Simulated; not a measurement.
Consider the following.

```xyz
2
Lattice="-0.0228 2.9229 2.9229 2.9229 -0.0228 2.9229 2.9229 2.9229 -0.0228" Properties=species:S:1:pos:R:3 pbc="T T T"
In    -0.0040    -0.0040    -0.0040
P      1.4598     1.4598     1.4598
```

Level of theory: PBE with spin-orbit coupling, rigid bands (plane waves, PAW). Condition of this run: uniaxial stress along [111] of 1 GPa (compression positive) (the target of the relaxation). Cell: cell and atoms relaxed with PBEsol, then loaded as said.

Q: What conductivity effective mass do dilute electrons have at 300 K?

A: 0.066 mₑ.

Q: What conductivity effective mass do dilute holes have at 300 K, taken from the conductivity averaged over directions?

A: 0.44 mₑ. This average hides a strong anisotropy: under this stress the holes conduct much better along [111] than across it.

Q: And the band gap?

A: 0.63 eV at this level; semilocal functionals usually fall short of the measured gap.

Rigid bands, one relaxation time for all states, no polarons. Geometry: cell and atoms relaxed with PBEsol.
